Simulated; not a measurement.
Start from HfN in the rock salt structure (space group Fm-3m, No. 225; relaxed with 0.1 eV smearing).

```yaml
crystal:
  lattice:
    - [0.00000, 2.27408, 2.27408]
    - [2.27408, 0.00000, 2.27408]
    - [2.27408, 2.27408, 0.00000]
  atoms:
    - { symbol: Hf, position: [0.00000, 0.00000, 0.00000] }
    - { symbol: N, position: [0.50000, 0.50000, 0.50000] }
```

Cartesian axes are those of the cell as printed.

The values are results of DFT with PBE, PAW potentials and a 420 eV plane-wave cutoff, no spin-orbit coupling, not measurements.

Now apply this change: tensor shear ε_xy = +2.00 % (engineering shear γ = 0.0400), atoms relaxed at fixed cell.

Question: Predict the stress tensor and what it implies for the stiffness.

Answer: Stress of the strained cell less that of the base (GPa, compression positive):
```
    0.3    -4.7     0.0
   -4.7     0.3     0.0
    0.0     0.0    -0.1
```

Then −Δσ/γ with γ = 2ε = 0.0400 gives secant stiffness values (nonlinear terms included at this strain): C66 ≈ 118 GPa.

As a check, the harmonic strain energy −½ V₀ Δσ:ε is 7.0 meV/atom; the computed energy rise is 6.9 meV/atom.

No phonon test of stability was made. All final runs are without spin polarisation.
